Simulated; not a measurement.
Base system: TiN in the rock salt structure (space group Fm-3m, No. 225; a = 4.2476 Å; relaxed with 0.1 eV smearing). Axes: x, y, z lie along the cube axes.

The values are results of plane-wave PAW DFT at the PBE level (unnamed code 420 eV), no SOC, not measurements.

Strains are applied to the cell and any free atomic positions relax; under biaxial strain the out-of-plane vector relaxes too; under stress the whole cell relaxes.

One change was made to it. Results:

The volume per atom increases by 0.06 Å³ (9.58 Å³ → 9.64 Å³); the energy grows by 1.5 meV/atom.

Task: What was done to the base?
A) uniaxial stress, 5 GPa tension along x
B) biaxial strain −4.81 %, plane normal [001], relaxed out of plane
C) uniaxial stress, 8 GPa compression along x
D) isotropic strain −1.33 %

Result: A, uniaxial stress, 5 GPa tension along x. For comparison, the energy relative to the base in the other runs: uniaxial stress, 8 GPa compression along x gives +3.2 meV/atom; isotropic strain −1.33 % gives +14 meV/atom; biaxial strain −4.81 %, plane normal [001], relaxed out of plane gives +109 meV/atom.

Stability under load was not tested beyond the relaxation. The final runs are not spin-polarised. An odd electron count without spin: TiN.
